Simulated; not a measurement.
Step 2 of the relaxation of As on the P site in zinc-blende InP, charge 0: positions (Å) and forces (eV/Å). Calculation: PBE, PAW (plane waves to 420 eV). 2×2×2 shifted k-points, no spin polarisation. The relaxation began from host sites, with small random moves.

```
64
Lattice="11.9200 0.0000 0.0000 0.0000 0.0000 -11.9200 0.0000 11.9200 0.0000" Properties=species:S:1:pos:R:3:forces:R:3 pbc="T T T"
In     0.0009    -0.0141     0.0059    0.0600    0.0928   -0.0048
In    -0.0648     2.9186    -3.0459    0.1169    0.1758    0.3065
In     3.0500     2.9133     0.0691   -0.3064    0.1457   -0.1841
In     2.9887     0.0002    -2.9867   -0.0391    0.0082    0.0490
As     1.4917     4.4566    -1.4970    0.0148    0.0689    0.0853
P      1.4933     1.4835    -4.4767    0.0432   -0.0677   -0.0880
P      4.4951     1.4698    -1.4936    0.0079   -0.0040    0.0287
P      4.4883     4.4726    -4.4720    0.0371   -0.0618   -0.1234
In    -0.0607     6.0169     0.0642    0.2163   -0.2472   -0.1639
In    -0.0024     8.9489    -2.9780    0.0442   -0.0385   -0.0001
In     2.9931     8.9460    -0.0006   -0.0746   -0.0464   -0.0412
In     3.0464     6.0142    -3.0463   -0.3455   -0.0877    0.2605
P      1.4987    10.4333    -1.4944   -0.0037   -0.0113    0.0314
P      1.4918     7.4783    -4.4933   -0.0012   -0.0393    0.0221
P      4.4916     7.4662    -1.4966   -0.0097   -0.0003    0.0570
P      4.4745    10.4321    -4.4728    0.0363    0.0076    0.0002
In    -0.0035     0.0007    -5.9557    0.0098    0.0128   -0.0359
In    -0.0032     2.9863    -8.9204   -0.0145   -0.0416   -0.0984
In     2.9870     2.9872    -5.9517   -0.0505   -0.0049   -0.0178
In     3.0042    -0.0220    -8.9215   -0.1123    0.0526   -0.0251
P      1.4913     4.4721    -7.4442    0.0198    0.0036    0.0315
P      1.4889     1.4631   -10.3897    0.0201    0.0235   -0.0767
P      4.4711     1.4928    -7.4401    0.0257   -0.0244    0.0010
P      4.4849     4.4678   -10.3967    0.0294    0.0340   -0.0591
In    -0.0021     5.9609    -5.9628    0.0529    0.0399    0.0397
In    -0.0050     8.9534    -8.9221    0.0006   -0.0103   -0.0132
In     2.9944     8.9583    -5.9748   -0.1263   -0.0050    0.0069
In     2.9822     5.9609    -8.9296   -0.0631    0.0294   -0.0332
P      1.4817    10.4408    -7.4448    0.0820   -0.0401    0.0259
P      1.4945     7.4771   -10.4074    0.0136   -0.0360   -0.0059
P      4.4710     7.4511    -7.4452    0.0225    0.0066   -0.0122
P      4.4825    10.4237   -10.4308   -0.0208    0.0328    0.0408
In     5.9733    -0.0080     0.0100    0.0467    0.0191   -0.0440
In     5.9611     2.9862    -2.9783    0.0493   -0.0604    0.0191
In     8.9230     2.9745    -0.0026    0.1034    0.0108   -0.0200
In     8.9232    -0.0155    -2.9915    0.0131    0.0312    0.0722
P      7.4470     4.4746    -1.4927    0.0003   -0.0126    0.0293
P      7.4506     1.4929    -4.4722   -0.0440   -0.0105    0.0090
P     10.4069     1.4566    -1.4865    0.0065    0.0753   -0.0087
P     10.4130     4.4792    -4.4854   -0.0279   -0.0174   -0.0087
In     5.9531     5.9536     0.0027   -0.0040    0.0077   -0.0063
In     5.9720     8.9485    -2.9876    0.0074    0.0342    0.0706
In     8.9308     8.9466     0.0098    0.0182   -0.0105    0.0102
In     8.9341     5.9651    -2.9803    0.0611   -0.0097    0.0572
P      7.4550    10.4257    -1.4839   -0.0558    0.0130   -0.0352
P      7.4478     7.4468    -4.4662    0.0077    0.0486   -0.0244
P     10.4155     7.4697    -1.4866   -0.0339   -0.0001   -0.0337
P     10.4268    10.4320    -4.4705   -0.0095   -0.0295   -0.0164
In     5.9630    -0.0019    -5.9615    0.0070    0.0464    0.0251
In     5.9682     2.9761    -8.9240    0.0333    0.0235    0.0398
In     8.9354     2.9784    -5.9639   -0.0047    0.0155   -0.0388
In     8.9301    -0.0056    -8.9335    0.0505    0.0056   -0.0131
P      7.4469     4.4737    -7.4407   -0.0310    0.0034    0.0275
P      7.4540     1.4919   -10.4164   -0.0739   -0.0386   -0.0352
P     10.4222     1.4816    -7.4513    0.0153    0.0372    0.0636
P     10.3944     4.4649   -10.4033    0.0622    0.0253   -0.0132
In     5.9597     5.9675    -5.9544    0.0479   -0.0560   -0.0708
In     5.9576     8.9402    -8.9343    0.0252   -0.0493   -0.0182
In     8.9315     8.9397    -5.9526    0.0517   -0.0048    0.0017
In     8.9198     5.9744    -8.9208    0.0275   -0.0449   -0.0265
P      7.4475    10.4241    -7.4464   -0.0112    0.0105    0.0041
P      7.4381     7.4487   -10.4289    0.0272    0.0254    0.0130
P     10.4256     7.4544    -7.4386   -0.0135    0.0153   -0.0456
P     10.4272    10.4355   -10.4223   -0.0377   -0.0713    0.0132
```

The cell's energy here lies 0.055 eV above the relaxed end, reached after 4 steps.
